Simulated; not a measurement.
## Lattice constant a of SnS (model structure, started from the cinnabar type and relaxed into rock salt, Fm-3m, No. 225; a of the cubic cell with 8 atoms) at several levels of theory

No measured value is used here.

| level (code) | value (Å) |
|---|---|
| PBE | 5.850 |
| PBEsol | 5.744 |
| PBE-D3(BJ) | 5.773 |

PBE-D3(BJ): a distance lies near a switch of the dispersion term, which can move the cell. The program's density-functional and Hartree–Fock values are scalar-relativistic unless marked +SOC, with PAW data made under PBE.

The starting structure was made by putting Sn and S into the cinnabar prototype. The rock-salt structure it reached is not the ground state of SnS, which is orthorhombic, and can be a saddle point held by its symmetry.

The program is a code for electronic structure.
